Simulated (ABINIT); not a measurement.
# Worked example: self-consistent single point of Zr2Al3 (Fdd2, 10 atoms in the cell) in ABINIT

Method: PBEsol, norm-conserving pseudopotentials (PseudoDojo nc-sr-04 PBEsol standard) (plane waves; ABINIT).

Input:

```
# Zr2Al3, PseudoDojo nc-sr-04 PBEsol standard
pp_dirpath "./"
pseudos "Zr.upf, Al.upf"
acell 3*1.0
rprim
         0.0000000000   13.1662604822    5.2584086062
         9.0526007192    0.0000000000    5.2584086062
         9.0526007192   13.1662604822    0.0000000000
natom 10
ntypat 2
znucl 40 13
typat 1 1 1 1 2 2 2 2 2 2
xred
         0.2722900000    0.7400500000    0.1223300000
         0.7400500000    0.2722900000    0.8653300000
         0.3846700000    0.1276700000    0.5099500000
         0.1276700000    0.3846700000    0.9777100000
         0.8654500000    0.8654500000    0.1345500000
         0.1154500000    0.1154500000    0.3845500000
         0.6832000000    0.3139400000    0.5480000000
         0.3139400000    0.6832000000    0.4548600000
         0.7951400000    0.7020000000    0.9360600000
         0.7020000000    0.7951400000    0.5668000000
ecut 898 eV
ixc -116133
occopt 3
tsmear 0.00183747
nband 42
kptopt 1
ngkpt 5 5 5
nshiftk 1
shiftk 0 0 0
nstep 60
tolvrs 1.0e-11
prtwf 0
prtden 0
prtvol 1
enunit 2
```

The program printed (abridged):

```
 Symmetries : space group Fd d 2 (# 43); Bravais oF (face-center ortho.)

 -outvars: echo values of preprocessed input variables --------
            acell      1.0000000000E+00  1.0000000000E+00  1.0000000000E+00 Bohr
             ecut      3.30008942E+01 Hartree
           enunit           2
              ixc     -116133
         kptrlatt        5    0    0      0    5    0      0    0    5
          kptrlen      5.23451146E+01
            natom          10
            nband          42
            ngfft          90      90      90
             nkpt          27
            nstep          60
             nsym           4
           ntypat           2
           occopt           3
            rprim      0.0000000000E+00  1.3166260482E+01  5.2584086062E+00
                       9.0526007192E+00  0.0000000000E+00  5.2584086062E+00
                       9.0526007192E+00  1.3166260482E+01  0.0000000000E+00
          spgroup          43
           tolvrs      1.00000000E-11
           tsmear      1.83747000E-03 Hartree
            typat      1  1  1  1  2  2  2  2  2  2
             xred      2.7229000000E-01  7.4005000000E-01  1.2233000000E-01
                       7.4005000000E-01  2.7229000000E-01  8.6533000000E-01
                       3.8467000000E-01  1.2767000000E-01  5.0995000000E-01
                       1.2767000000E-01  3.8467000000E-01  9.7771000000E-01
                       8.6545000000E-01  8.6545000000E-01  1.3455000000E-01
                       1.1545000000E-01  1.1545000000E-01  3.8455000000E-01
                       6.8320000000E-01  3.1394000000E-01  5.4800000000E-01
                       3.1394000000E-01  6.8320000000E-01  4.5486000000E-01
                       7.9514000000E-01  7.0200000000E-01  9.3606000000E-01
                       7.0200000000E-01  7.9514000000E-01  5.6680000000E-01
            znucl       40.00000   13.00000

== DATASET  1 ==================================================================

 Real(R)+Recip(G) space primitive vectors, cartesian coordinates (Bohr,Bohr^-1):
 R(1)=  0.0000000 13.1662605  5.2584086  G(1)= -0.0552327  0.0379759  0.0950858
 R(2)=  9.0526007  0.0000000  5.2584086  G(2)=  0.0552327 -0.0379759  0.0950858
 R(3)=  9.0526007 13.1662605  0.0000000  G(3)=  0.0552327  0.0379759 -0.0950858
 Unit cell volume ucvol=  1.2534879E+03 bohr^3
 Angles (23,13,12)=  6.06654172E+01  4.00712735E+01  7.92633093E+01 degrees

 getcut: wavevector=  0.0000  0.0000  0.0000  ngfft=  90  90  90
         ecut(hartree)=     33.001   => boxcut(ratio)=   2.17864

12 -116133 2 -1 1604                          pspcod,pspxc,lmax,lloc,mmax
     nproj     2     2     2

12 -116133 2 -1 1876                          pspcod,pspxc,lmax,lloc,mmax
     nproj     2     2     2

   5.25759797E+03                                ecore*ucvol(ha*bohr**3)

_setup2: Arith. and geom. avg. npw (full set) are   11351.144   11351.135

--- !BeginCycle
solver: {iscf: 7, nstep: 60, nline: 4, wfoptalg: 0, }
tolerances: {tolvrs: 1.00E-11, }
...

     iter   Etot(hartree)      deltaE(h)  residm     vres2
 ETOT  1  -216.28698269216    -2.163E+02 6.933E-02 7.164E+02
 ETOT  2  -216.46538297738    -1.784E-01 2.062E-02 9.001E+02
 ETOT  3  -216.49933162488    -3.395E-02 5.104E-03 3.714E+01
 ETOT  4  -216.50075658345    -1.425E-03 3.692E-03 1.205E+00
 ETOT  5  -216.50081634648    -5.976E-05 3.666E-03 4.854E-03
 ETOT  6  -216.50081751765    -1.171E-06 3.262E-03 1.898E-04
   [... 2 lines left out ...]
 ETOT  9  -216.50081762032    -1.059E-09 1.041E-03 7.283E-08
 ETOT 10  -216.50081762043    -1.095E-10 5.816E-04 3.522E-08
 ETOT 11  -216.50081762044    -1.469E-11 4.963E-04 6.297E-10
 ETOT 12  -216.50081762044    -2.785E-12 2.221E-04 5.771E-11
 ETOT 13  -216.50081762044    -3.695E-13 2.627E-04 7.048E-12

 At SCF step   13       vres2   =  7.05E-12 < tolvrs=  1.00E-11 =>converged.

 Cartesian components of stress tensor (hartree/bohr^3)
  sigma(1 1)=  5.55336243E-05  sigma(3 2)=  0.00000000E+00
  sigma(2 2)=  5.90432057E-05  sigma(3 1)=  0.00000000E+00
  sigma(3 3)=  6.58512349E-05  sigma(2 1)=  0.00000000E+00

 ----iterations are completed or convergence reached----

 reduced coordinates (array xred) for   10 atoms
       0.272290000000      0.740050000000      0.122330000000
       0.740050000000      0.272290000000      0.865330000000
       0.384670000000      0.127670000000      0.509950000000
       0.127670000000      0.384670000000      0.977710000000
       0.865450000000      0.865450000000      0.134550000000
       0.115450000000      0.115450000000      0.384550000000
       0.683200000000      0.313940000000      0.548000000000
       0.313940000000      0.683200000000      0.454860000000
       0.795140000000      0.702000000000      0.936060000000
       0.702000000000      0.795140000000      0.566800000000
 cartesian forces (eV/Angstrom) at end:
    1      0.02107600301212    -0.01509007784020    -0.00964121561740
    2     -0.02107600301212     0.01509007784020    -0.00964121561740
    3     -0.02107600301212    -0.01509007784020    -0.00964121561740
    4      0.02107600301212     0.01509007784020    -0.00964121561740
    5      0.00000000000000    -0.00000000000000     0.18152211519772
    6      0.00000000000000    -0.00000000000000     0.18152211519772
    7      0.03431607749186     0.00534382174228    -0.08111984198146
    8     -0.03431607749186    -0.00534382174228    -0.08111984198146
    9     -0.03431607749186     0.00534382174228    -0.08111984198146
   10      0.03431607749186    -0.00534382174228    -0.08111984198146
 frms,max,avg= 5.7765709E-02 1.8152212E-01   0.000E+00  0.000E+00  2.165E-07 e/A
 length scales=  1.000000000000  1.000000000000  1.000000000000 bohr
              =  0.529177208590  0.529177208590  0.529177208590 angstroms
 Fermi (or HOMO) energy (hartree) =   0.32762   Average Vxc (hartree)=  -0.39687
 Eigenvalues (hartree) for nkpt=  27  k points:
 kpt#   1, nband= 42, wtk=  0.00800, kpt=  0.0000  0.0000  0.0000 (reduced coord)
  -1.44758   -1.44666   -1.44651   -1.44587   -0.64517   -0.64509   -0.64480   -0.64417
  -0.64282   -0.64265   -0.64220   -0.64153   -0.63826   -0.63807   -0.63672   -0.63595
   0.00152    0.09738    0.10870    0.18406    0.19291    0.21875    0.22824    0.24318
   0.24522    0.25151    0.26203    0.26367    0.26870    0.29749    0.30623    0.31059
   0.31170    0.31248    0.37155    0.39553    0.39592    0.39601    0.41514    0.42297
   0.42904    0.43659
      occupation numbers for kpt#   1
   2.00000    2.00000    2.00000    2.00000    2.00000    2.00000    2.00000    2.00000
   2.00000    2.00000    2.00000    2.00000    2.00000    2.00000    2.00000    2.00000
   2.00000    2.00000    2.00000    2.00000    2.00000    2.00000    2.00000    2.00000
   2.00000    2.00000    2.00000    2.00000    2.00000    2.00000    1.99998    1.99981
   1.99965    1.99947    0.00000    0.00000    0.00000    0.00000    0.00000    0.00000
   0.00000    0.00000
 prteigrs : prtvol=0 or 1, do not print more k-points.

 Fermi (or HOMO) energy (eV) =   8.91502   Average Vxc (eV)= -10.79941
 Eigenvalues (   eV  ) for nkpt=  27  k points:
 kpt#   1, nband= 42, wtk=  0.00800, kpt=  0.0000  0.0000  0.0000 (reduced coord)
 -39.39079  -39.36563  -39.36141  -39.34407  -17.55588  -17.55383  -17.54590  -17.52877
 -17.49193  -17.48734  -17.47517  -17.45689  -17.36793  -17.36280  -17.32615  -17.30495
   0.04144    2.64976    2.95797    5.00846    5.24947    5.95251    6.21075    6.61715
   6.67270    6.84398    7.13007    7.17493    7.31161    8.09510    8.33304    8.45165
   8.48192    8.50306   10.11048   10.76291   10.77351   10.77606   11.29650   11.50963
  11.67467   11.88026
 prteigrs : prtvol=0 or 1, do not print more k-points.

--- !EnergyTerms
comment             : Components of total free energy in Hartree
kinetic             :  6.27857959937558E+01
hartree             :  3.91071255387006E+01
xc                  : -4.63918179006832E+01
Ewald energy        : -1.55578811042807E+02
psp_core            :  4.19437484542818E+00
local_psp           : -1.44185901358469E+02
non_local_psp       :  2.35698194445436E+01
internal            : -2.16499414479532E+02
'-kT*entropy'       : -1.40314091309434E-03
total_energy        : -2.16500817620445E+02
total_energy_eV     : -5.89128685427377E+03
band_energy         : -1.93541734223199E+01
...

-Cartesian components of stress tensor (GPa)         [Pressure= -1.7695E+00 GPa]
- sigma(1 1)=  1.63385536E+00  sigma(3 2)=  0.00000000E+00
- sigma(2 2)=  1.73711079E+00  sigma(3 1)=  0.00000000E+00
- sigma(3 3)=  1.93740989E+00  sigma(2 1)=  0.00000000E+00

 Calculation completed.
```

The run converged in 13 iterations.

The starting cell comes from a database of computed structures (which also holds hypothetical and non-ambient phases and stackings), without a prior relaxation at this level.

Cost on one core of a shared machine: roughly 40 min.
